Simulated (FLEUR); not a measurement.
The end of a FLEUR log for ScAl (P4mm, 2 atoms in the cell) (DFT, PBEsol, all-electron FLAPW (FLEUR), scalar-relativistic valence):

```
      Welcome to FLEUR        (www.flapw.de)
      MaX-Release 8.1          (www.max-centre.eu)

 ========== k-point set info ==========
 Selected k-point list: default-1
 k-point list type: mesh
 4 x 4 x 4
 Number of k points: 18

 ------------Calculation Setup---------------------------
           1           2           3           6           9          18
 Number of basis functions:          312
 Instability in determination of fermi-level,
 doubled temperature broading to continue
 Instability in determination of fermi-level,
 doubled temperature broading to continue
 Instability in determination of fermi-level,
 doubled temperature broading to continue
 Instability in determination of fermi-level,
 doubled temperature broading to continue
 Instability in determination of fermi-level,
 doubled temperature broading to continue
 Instability in determination of fermi-level,
 doubled temperature broading to continue
 Instability in determination of fermi-level,
 doubled temperature broading to continue
 Instability in determination of fermi-level,
 doubled temperature broading to continue
 Instability in determination of fermi-level,
 doubled temperature broading to continue
 Instability in determination of fermi-level,
 doubled temperature broading to continue
 Instability in determination of fermi-level,
 doubled temperature broading to continue
 Instability in determination of fermi-level,
 doubled temperature broading to continue
 Instability in determination of fermi-level,
 doubled temperature broading to continue
 Instability in determination of fermi-level,
 doubled temperature broading to continue
 Instability in determination of fermi-level,
 doubled temperature broading to continue
 Instability in determination of fermi-level,
 doubled temperature broading to continue
 Instability in determination of fermi-level,
 doubled temperature broading to continue
 Instability in determination of fermi-level,
 doubled temperature broading to continue
 Instability in determination of fermi-level,
 doubled temperature broading to continue
 Instability in determination of fermi-level,
 doubled temperature broading to continue
 Instability in determination of fermi-level,
 doubled temperature broading to continue
**************FLEUR-Error*****************
Error message: Determination of fermi-level did not converge
Error occurred in subroutine: ef_newton
Hint: change temp. broad., set gauss = T, or use finer k mesh
Error from PE:0/1
 Last known location:
```

Main settings of its input:

- Kmax = 4 1/bohr
- GmaxXC = 16 1/bohr
- xcFunctional = PBEs
- jspins = 1
- l_soc = F
- mode = hist
- fermiSmearingEnergy = 0.00073499 Htr
- mesh (inpgen div1-3) = 4 4 4
- inpgen gamma flag = true
- Gmax = 16 1/bohr
- numbands = 0
- maxIterBroyd = 25

Question: What can be behind this stop?

Answer: The search for the Fermi level (ef_newton) failed, not the mixing of the density. A narrow smearing (0.00073499 Htr) on a coarse 4 x 4 x 4 mesh can be behind it. The code's own hint is to change the broadening, use Gaussian smearing or take a finer k mesh.

The starting cell comes from a database of computed structures (which also holds hypothetical and non-ambient phases and stackings), without a prior relaxation at this level. Its lattice was rescaled by up to half a per cent. One atom was moved a little off its site on purpose. Values depend on the basis (sphere radii, cutoffs, local orbitals), which need not be converged.
